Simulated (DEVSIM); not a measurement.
System: abrupt CdTe n-p junction, at 300 K.

| layer (left to right) | material | thickness (μm) | Nd (cm⁻³) | Na (cm⁻³) | τn (s) | τp (s) |
|---|---|---|---|---|---|---|
| 1 | CdTe | 5.20 | 3.2e16 | - | 4.1e-10 | 4.1e-10 |
| 2 | CdTe | 36.0 | - | 2.2e15 | 4.1e-10 | 4.1e-10 |

Left contact: ohmic. Right contact: ohmic. Voltage is applied to the left contact. Recombination: SRH at mid-gap. Mobility is μmin + (μ − μmin)/(1 + (N/Nref)^α).

This is a model device: material constants are rounded textbook-type values typed into the input, and sizes, dopings and lifetimes were drawn at random. Values at 300 K.

```csv
parameter,CdTe
gap (eV),1.5
affinity (eV),4.28
permittivity,10.2
Nc (cm⁻³),8e17
Nv (cm⁻³),1.8e19
μn (cm²/Vs),1000
μp (cm²/Vs),80
"μn,min",100
"μp,min",10
"Nref,n",1e17
"Nref,p",1e17
αn,0.6
αp,0.6
```

DEVSIM, 1D drift-diffusion, Boltzmann statistics, complete ionisation; no tunnelling, impact ionisation, image-force lowering or self-heating.

Task: Give the dark reverse current.

Result: 
```tsv
V (V)	J (A/cm²)
0.40	3.4e-9
1.00	7.0e-9
2.00	1.2e-8
3.00	1.5e-8
4.00	1.9e-8
6.00	2.4e-8
8.00	2.9e-8
10.00	3.3e-8
13.00	3.9e-8
16.00	4.4e-8
20.00	5.0e-8
```
